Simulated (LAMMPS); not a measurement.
Symmetric tilt boundaries about [1-10] in Mo (bcc) at 0 K, each the lowest of many starting structures.

All values are model results, not measurements: machine-learned potential (static), pair style snap, file Mo_Zuo_JPCA2020.snap (LAMMPS).

| rotation (°) | energy | Σ | excess volume | plane |
|---|---|---|---|---|
| 38.9 | 1.87 J/m² | 9 | 0.29 Å | (114) |
| 70.5 | 0.607 J/m² | 3 | 0.05 Å | (112) |
| 130 | 1.63 J/m² | 11 | 0.17 Å | (332) |
